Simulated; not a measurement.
Cell and atoms of amorphous Si$_{30}$N$_{44}$Ti$_{3}$:

```yaml
crystal:
  lattice:
    - [9.62287, -0.22165, -0.09621]
    - [-0.22165, 9.73159, 0.27187]
    - [-0.09621, 0.27187, 9.64201]
  atoms:
    - { symbol: Si, position: [0.64333, 0.31163, 0.44700] }
    - { symbol: Si, position: [0.08013, 0.04409, 0.59448] }
    - { symbol: Si, position: [0.12339, 0.35286, 0.55644] }
    - { symbol: Si, position: [0.84654, 0.83431, 0.59404] }
    - { symbol: Si, position: [0.40957, 0.32962, 0.70705] }
    - { symbol: Si, position: [0.60543, 0.11061, 0.68498] }
    - { symbol: Si, position: [0.98370, 0.46375, 0.80435] }
    - { symbol: Si, position: [0.96538, 0.24565, 0.06161] }
    - { symbol: Si, position: [0.77419, 0.66610, 0.87223] }
    - { symbol: Si, position: [0.01777, 0.47138, 0.27199] }
    - { symbol: Si, position: [0.44256, 0.41020, 0.21273] }
    - { symbol: Si, position: [0.05218, 0.96839, 0.85081] }
    - { symbol: Si, position: [0.45632, 0.95689, 0.21352] }
    - { symbol: Si, position: [0.47185, 0.55292, 0.92169] }
    - { symbol: Si, position: [0.48929, 0.66064, 0.20633] }
    - { symbol: Si, position: [0.95047, 0.18982, 0.36718] }
    - { symbol: Si, position: [0.50076, 0.79052, 0.73446] }
    - { symbol: Si, position: [0.20449, 0.70072, 0.82492] }
    - { symbol: Si, position: [0.06856, 0.63373, 0.53722] }
    - { symbol: Si, position: [0.57544, 0.80178, 0.44235] }
    - { symbol: Si, position: [0.77571, 0.61655, 0.36204] }
    - { symbol: Si, position: [0.02930, 0.88575, 0.34778] }
    - { symbol: Si, position: [0.98599, 0.69166, 0.11810] }
    - { symbol: Si, position: [0.35997, 0.20552, 0.02120] }
    - { symbol: Si, position: [0.12879, 0.22262, 0.83009] }
    - { symbol: Si, position: [0.74422, 0.02812, 0.35975] }
    - { symbol: Si, position: [0.19908, 0.46341, 0.04041] }
    - { symbol: Si, position: [0.35785, 0.56919, 0.49028] }
    - { symbol: Si, position: [0.64028, 0.20587, 0.15563] }
    - { symbol: Si, position: [0.23541, 0.87408, 0.09018] }
    - { symbol: N, position: [0.53266, 0.95598, 0.68817] }
    - { symbol: N, position: [0.32470, 0.78562, 0.72724] }
    - { symbol: N, position: [0.40698, 0.53767, 0.32577] }
    - { symbol: N, position: [0.77587, 0.70551, 0.69248] }
    - { symbol: N, position: [0.03534, 0.11624, 0.95832] }
    - { symbol: N, position: [0.40027, 0.80054, 0.13846] }
    - { symbol: N, position: [0.23016, 0.68637, 0.48248] }
    - { symbol: N, position: [0.11680, 0.56445, 0.14807] }
    - { symbol: N, position: [0.06844, 0.61653, 0.72466] }
    - { symbol: N, position: [0.08669, 0.83083, 0.19547] }
    - { symbol: N, position: [0.79090, 0.24965, 0.06879] }
    - { symbol: N, position: [0.30078, 0.33854, 0.12332] }
    - { symbol: N, position: [0.71657, 0.90395, 0.48906] }
    - { symbol: N, position: [0.93358, 0.74419, 0.45923] }
    - { symbol: N, position: [0.71411, 0.48151, 0.48111] }
    - { symbol: N, position: [0.53363, 0.22830, 0.01581] }
    - { symbol: N, position: [0.88239, 0.58032, 0.23627] }
    - { symbol: N, position: [0.73212, 0.17951, 0.77926] }
    - { symbol: N, position: [0.52478, 0.43766, 0.79593] }
    - { symbol: N, position: [0.16590, 0.07198, 0.74357] }
    - { symbol: N, position: [0.15109, 0.83242, 0.93180] }
    - { symbol: N, position: [0.91890, 0.02026, 0.32035] }
    - { symbol: N, position: [0.50945, 0.67770, 0.57021] }
    - { symbol: N, position: [0.05844, 0.37843, 0.95752] }
    - { symbol: N, position: [0.95079, 0.94212, 0.68828] }
    - { symbol: N, position: [0.62432, 0.03483, 0.22253] }
    - { symbol: N, position: [0.07688, 0.19561, 0.49193] }
    - { symbol: N, position: [0.58356, 0.68981, 0.86327] }
    - { symbol: N, position: [0.88099, 0.73868, 0.98392] }
    - { symbol: N, position: [0.80565, 0.48543, 0.83494] }
    - { symbol: N, position: [0.00592, 0.29932, 0.23296] }
    - { symbol: N, position: [0.52833, 0.24631, 0.58721] }
    - { symbol: N, position: [0.29090, 0.57165, 0.92060] }
    - { symbol: N, position: [0.56563, 0.30469, 0.28344] }
    - { symbol: N, position: [0.30046, 0.41470, 0.58469] }
    - { symbol: N, position: [0.04181, 0.33307, 0.71126] }
    - { symbol: N, position: [0.14549, 0.94127, 0.47322] }
    - { symbol: N, position: [0.63811, 0.71593, 0.30383] }
    - { symbol: N, position: [0.77424, 0.19554, 0.42066] }
    - { symbol: N, position: [0.52132, 0.53296, 0.09407] }
    - { symbol: N, position: [0.44078, 0.90147, 0.38829] }
    - { symbol: N, position: [0.32467, 0.04015, 0.11044] }
    - { symbol: N, position: [0.04598, 0.47760, 0.45254] }
    - { symbol: N, position: [0.30880, 0.26198, 0.85106] }
    - { symbol: Ti, position: [0.68875, 0.30431, 0.89687] }
    - { symbol: Ti, position: [0.30992, 0.86235, 0.53477] }
    - { symbol: Ti, position: [0.66277, 0.54389, 0.66099] }
```

Methods: PBE, scalar-relativistic without spin-orbit coupling; r2SCAN, scalar-relativistic without spin-orbit coupling; HSE06, scalar-relativistic without spin-orbit coupling. Neutral PBE cell, which sets geometry, pressure and energy: sampling: a 2×2×2 Γ-centred mesh; Fermi-Dirac width 0.02 eV; no spin polarisation. Exact exchange is cut at the faces of this 10 Å cell, which leaves hybrid gaps a finite-size error.

It comes from a melt-quench run on a machine-learned potential (CHGNet), relaxed afterwards by DFT. N atoms were pushed apart during the dynamics, to hinder bonds among them. The hot cell started wider than the set density and was brought back towards it in steps. It is the lowest in DFT energy of 2 quenches. It is a model cell: composition and starting density were chosen by hand, and all elements were melted together. No dispersion term was used. The simulated quench is rapid and tends to freeze in more defects than a deposited or slowly cooled glass has. Values belong to this one cell and scatter from quench to quench. Volume and shape were free in the relaxation.

Give the pressure and the spacing of the highest filled and lowest empty levels.


Pressure on a 2×2×2 Γ-centred mesh: 0.09 GPa
Largest force and stress component on that mesh (the relaxation ran on the zone centre alone): 0.08 eV/Å and 0.2 GPa
Gap between localised states on a 2×2×2 Γ-centred mesh (PBE): 1.62 eV
Gap between localised states at the zone centre (PBE): 1.66 eV
Gap between localised states at the zone centre (r2SCAN): 1.91 eV
Gap between localised states at the zone centre (HSE06): 2.90 eV
Distance between the nearest levels spread over more than a fifth of the atoms or a third of the atoms of their main element (six at least) (PBE, zone centre): 2.90 eV

At PBE and the zone centre, how localised are the states just below and above the Fermi level (participation number: the atoms over which a state spreads)?

The highest filled state is spread over 9.5 atoms' worth, largest on N32, with weights by element (charge in smoothed Voronoi cells) N 0.87, Si 0.10, Ti 0.03. The lowest empty state is spread over 2.7 atoms' worth, largest on Ti77, with weights by element (charge in smoothed Voronoi cells) Ti 0.67, N 0.26, Si 0.07.

At PBE the levels at both edges of the gap are localised (band-tail or defect states), and the nearest spread-out levels lie 2.9 eV apart at the zone centre.

Cut-offs for bonds: Si-Si 2.60 Å, Si-N 2.28 Å, Si-Ti 2.78 Å, N-N 1.70 Å, N-Ti 2.54 Å, Ti-Ti 3.12 Å. Two cations that share two anions don't count as bonded, nor two that share one unless they lie closer than Si-Si 2.38 Å, Si-Ti 2.71 Å, Ti-Ti 3.04 Å.

Added carriers, by PBE, scalar-relativistic without spin-orbit coupling run with an electronic-structure code on the zone centre alone. Charged cells keep the cell fixed and stand in a uniform background, with no image correction, at a width of 0.01 eV; where the count is odd the moment is locked at 1 μB, unless the neutral cell bore moments. Each starts from the undistorted neutral geometry alone. PBE's self-interaction favours spread-out carriers, so it can miss traps that a hybrid finds.

What happens at PBE when the cell takes an extra electron and the atoms relax?

Relaxation lowers the charged cell by 0.28 eV. The largest moves are Ti77 0.10 Å, N48 0.09 Å, N45 0.08 Å, Ti75 0.06 Å. The level that holds the added charge spreads over 3.1 atoms' worth, most on Ti77 (weight 0.55): a localised (trapped) carrier, which neighbours of that atom can share. No bond crosses its cut-off with a change of over 0.15 Å (metal-metal contacts aside). Made neutral again at that geometry, the cell lies +0.30 eV from the neutral start.

What happens at PBE when the cell takes a hole and the atoms relax?

Relaxation lowers the charged cell by 0.15 eV. The largest moves are N31 0.22 Å, N48 0.18 Å, Ti76 0.15 Å, N37 0.14 Å. The level that was emptied spreads over 7.7 atoms' worth, most on N32 (weight 0.29): a partly localised carrier. Bonds formed: N31-Ti76. Made neutral again at that geometry, the cell lies +0.27 eV from the neutral start.

A PBE run started with 1 μB on atoms that lack a bond or may hold spare charge lost its moments; other starts weren't tried.
